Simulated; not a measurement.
Start of a relaxation of WSe2 on cBN(111):H-slab (WSe2 trigonal-prismatic (1H); layers strained to one cell):

```yaml
crystal:
  lattice:
    - [6.80573, 0.00000, 0.00000]
    - [-3.40286, 5.89393, 0.00000]
    - [0.00000, 0.00000, 30.81800]
  atoms:
    - { symbol: N, position: [0.19048, 0.23810, 0.32611] }
    - { symbol: N, position: [0.33333, 0.66667, 0.32611] }
    - { symbol: N, position: [0.47619, 0.09524, 0.32611] }
    - { symbol: N, position: [0.61905, 0.52381, 0.32611] }
    - { symbol: N, position: [0.76190, 0.95238, 0.32611] }
    - { symbol: N, position: [0.90476, 0.38095, 0.32611] }
    - { symbol: N, position: [0.04762, 0.80952, 0.32611] }
    - { symbol: B, position: [0.23809, 0.04762, 0.34329] }
    - { symbol: B, position: [0.38095, 0.47619, 0.34329] }
    - { symbol: B, position: [0.52381, 0.90476, 0.34329] }
    - { symbol: B, position: [0.66667, 0.33333, 0.34329] }
    - { symbol: B, position: [0.80952, 0.76191, 0.34329] }
    - { symbol: B, position: [0.95238, 0.19048, 0.34329] }
    - { symbol: B, position: [0.09524, 0.61905, 0.34329] }
    - { symbol: N, position: [0.23809, 0.04762, 0.39423] }
    - { symbol: N, position: [0.38095, 0.47619, 0.39423] }
    - { symbol: N, position: [0.52381, 0.90476, 0.39423] }
    - { symbol: N, position: [0.66667, 0.33333, 0.39423] }
    - { symbol: N, position: [0.80952, 0.76191, 0.39423] }
    - { symbol: N, position: [0.95238, 0.19048, 0.39423] }
    - { symbol: N, position: [0.09524, 0.61905, 0.39423] }
    - { symbol: B, position: [0.00000, 0.00000, 0.41141] }
    - { symbol: B, position: [0.14286, 0.42857, 0.41141] }
    - { symbol: B, position: [0.28571, 0.85714, 0.41141] }
    - { symbol: B, position: [0.42857, 0.28571, 0.41141] }
    - { symbol: B, position: [0.57143, 0.71429, 0.41141] }
    - { symbol: B, position: [0.71429, 0.14286, 0.41141] }
    - { symbol: B, position: [0.85714, 0.57143, 0.41141] }
    - { symbol: N, position: [0.00000, 0.00000, 0.46236] }
    - { symbol: N, position: [0.14286, 0.42857, 0.46236] }
    - { symbol: N, position: [0.28571, 0.85714, 0.46236] }
    - { symbol: N, position: [0.42857, 0.28571, 0.46236] }
    - { symbol: N, position: [0.57143, 0.71429, 0.46236] }
    - { symbol: N, position: [0.71429, 0.14286, 0.46236] }
    - { symbol: N, position: [0.85714, 0.57143, 0.46236] }
    - { symbol: B, position: [0.19048, 0.23810, 0.47954] }
    - { symbol: B, position: [0.33333, 0.66667, 0.47954] }
    - { symbol: B, position: [0.47619, 0.09524, 0.47954] }
    - { symbol: B, position: [0.61905, 0.52381, 0.47954] }
    - { symbol: B, position: [0.76190, 0.95238, 0.47954] }
    - { symbol: B, position: [0.90476, 0.38095, 0.47954] }
    - { symbol: B, position: [0.04762, 0.80952, 0.47954] }
    - { symbol: H, position: [0.19048, 0.23810, 0.29204] }
    - { symbol: H, position: [0.33333, 0.66667, 0.29204] }
    - { symbol: H, position: [0.47619, 0.09524, 0.29204] }
    - { symbol: H, position: [0.61905, 0.52381, 0.29204] }
    - { symbol: H, position: [0.76190, 0.95238, 0.29204] }
    - { symbol: H, position: [0.90476, 0.38095, 0.29204] }
    - { symbol: H, position: [0.04762, 0.80952, 0.29204] }
    - { symbol: H, position: [0.19048, 0.23810, 0.51783] }
    - { symbol: H, position: [0.33333, 0.66667, 0.51783] }
    - { symbol: H, position: [0.47619, 0.09524, 0.51783] }
    - { symbol: H, position: [0.61905, 0.52381, 0.51783] }
    - { symbol: H, position: [0.76190, 0.95238, 0.51783] }
    - { symbol: H, position: [0.90476, 0.38095, 0.51783] }
    - { symbol: H, position: [0.04762, 0.80952, 0.51783] }
    - { symbol: Se, position: [0.83333, 0.16667, 0.59895] }
    - { symbol: Se, position: [0.83333, 0.66667, 0.59895] }
    - { symbol: Se, position: [0.33333, 0.16667, 0.59895] }
    - { symbol: Se, position: [0.33333, 0.66667, 0.59895] }
    - { symbol: W, position: [0.00000, 0.00000, 0.65346] }
    - { symbol: W, position: [0.00000, 0.50000, 0.65346] }
    - { symbol: W, position: [0.50000, 0.00000, 0.65346] }
    - { symbol: W, position: [0.50000, 0.50000, 0.65346] }
    - { symbol: Se, position: [0.83333, 0.16667, 0.70798] }
    - { symbol: Se, position: [0.83333, 0.66667, 0.70798] }
    - { symbol: Se, position: [0.33333, 0.16667, 0.70798] }
    - { symbol: Se, position: [0.33333, 0.66667, 0.70798] }
```

Calculation: PBE+D3(BJ) (plane waves to 420 eV, PAW). Scalar-relativistic, without spin–orbit coupling. Its k-point mesh 5×5×1, Fermi–Dirac width 0.01 eV. A dipole correction is on.

Held fixed: the whole cell; free forces relaxed under 0.02 eV/Å.

**Question.** What does it relax into, and how much energy is released?

**Answer.** The energy falls by 0.836 eV, and the end has space group P3, which the start had and the run cannot lower; the largest move of an atom within the cell is 0.107 Å (Se66).

```yaml
crystal:
  lattice:
    - [6.80573, 0.00000, 0.00000]
    - [-3.40286, 5.89393, 0.00000]
    - [0.00000, 0.00000, 30.81800]
  atoms:
    - { symbol: N, position: [0.19045, 0.23810, 0.32748] }
    - { symbol: N, position: [0.33333, 0.66667, 0.32750] }
    - { symbol: N, position: [0.47623, 0.09531, 0.32751] }
    - { symbol: N, position: [0.61908, 0.52377, 0.32751] }
    - { symbol: N, position: [0.76190, 0.95235, 0.32748] }
    - { symbol: N, position: [0.90469, 0.38092, 0.32751] }
    - { symbol: N, position: [0.04765, 0.80955, 0.32748] }
    - { symbol: B, position: [0.23810, 0.04769, 0.34481] }
    - { symbol: B, position: [0.38095, 0.47614, 0.34481] }
    - { symbol: B, position: [0.52386, 0.90481, 0.34481] }
    - { symbol: B, position: [0.66667, 0.33333, 0.34488] }
    - { symbol: B, position: [0.80959, 0.76190, 0.34481] }
    - { symbol: B, position: [0.95231, 0.19041, 0.34481] }
    - { symbol: B, position: [0.09519, 0.61905, 0.34481] }
    - { symbol: N, position: [0.23809, 0.04770, 0.39378] }
    - { symbol: N, position: [0.38093, 0.47610, 0.39378] }
    - { symbol: N, position: [0.52390, 0.90483, 0.39378] }
    - { symbol: N, position: [0.66667, 0.33333, 0.39387] }
    - { symbol: N, position: [0.80962, 0.76191, 0.39378] }
    - { symbol: N, position: [0.95230, 0.19038, 0.39378] }
    - { symbol: N, position: [0.09517, 0.61907, 0.39378] }
    - { symbol: B, position: [0.00000, 0.00000, 0.41234] }
    - { symbol: B, position: [0.14268, 0.42843, 0.41226] }
    - { symbol: B, position: [0.28575, 0.85732, 0.41226] }
    - { symbol: B, position: [0.42850, 0.28565, 0.41240] }
    - { symbol: B, position: [0.57157, 0.71425, 0.41226] }
    - { symbol: B, position: [0.71435, 0.14285, 0.41240] }
    - { symbol: B, position: [0.85715, 0.57150, 0.41240] }
    - { symbol: N, position: [0.00000, 0.00000, 0.46123] }
    - { symbol: N, position: [0.14266, 0.42852, 0.46108] }
    - { symbol: N, position: [0.28585, 0.85734, 0.46108] }
    - { symbol: N, position: [0.42837, 0.28554, 0.46131] }
    - { symbol: N, position: [0.57148, 0.71415, 0.46108] }
    - { symbol: N, position: [0.71446, 0.14283, 0.46131] }
    - { symbol: N, position: [0.85717, 0.57163, 0.46131] }
    - { symbol: B, position: [0.19008, 0.23826, 0.47890] }
    - { symbol: B, position: [0.33333, 0.66667, 0.47840] }
    - { symbol: B, position: [0.47632, 0.09494, 0.47893] }
    - { symbol: B, position: [0.61862, 0.52368, 0.47893] }
    - { symbol: B, position: [0.76174, 0.95181, 0.47890] }
    - { symbol: B, position: [0.90506, 0.38138, 0.47893] }
    - { symbol: B, position: [0.04819, 0.80992, 0.47890] }
    - { symbol: H, position: [0.19042, 0.23811, 0.29398] }
    - { symbol: H, position: [0.33333, 0.66667, 0.29400] }
    - { symbol: H, position: [0.47639, 0.09551, 0.29402] }
    - { symbol: H, position: [0.61912, 0.52361, 0.29402] }
    - { symbol: H, position: [0.76189, 0.95231, 0.29398] }
    - { symbol: H, position: [0.90449, 0.38088, 0.29402] }
    - { symbol: H, position: [0.04769, 0.80958, 0.29398] }
    - { symbol: H, position: [0.18869, 0.23896, 0.51810] }
    - { symbol: H, position: [0.33333, 0.66667, 0.51731] }
    - { symbol: H, position: [0.47673, 0.09378, 0.51812] }
    - { symbol: H, position: [0.61705, 0.52327, 0.51812] }
    - { symbol: H, position: [0.76104, 0.94973, 0.51810] }
    - { symbol: H, position: [0.90622, 0.38295, 0.51812] }
    - { symbol: H, position: [0.05027, 0.81131, 0.51810] }
    - { symbol: Se, position: [0.83329, 0.16693, 0.59813] }
    - { symbol: Se, position: [0.83307, 0.66636, 0.59813] }
    - { symbol: Se, position: [0.33364, 0.16671, 0.59813] }
    - { symbol: Se, position: [0.33333, 0.66667, 0.59855] }
    - { symbol: W, position: [0.00000, 0.00000, 0.65110] }
    - { symbol: W, position: [0.99974, 0.49999, 0.65123] }
    - { symbol: W, position: [0.50025, 0.00026, 0.65123] }
    - { symbol: W, position: [0.50001, 0.49975, 0.65123] }
    - { symbol: Se, position: [0.83353, 0.16664, 0.70451] }
    - { symbol: Se, position: [0.83336, 0.66688, 0.70451] }
    - { symbol: Se, position: [0.33312, 0.16647, 0.70451] }
    - { symbol: Se, position: [0.33333, 0.66667, 0.70459] }
```
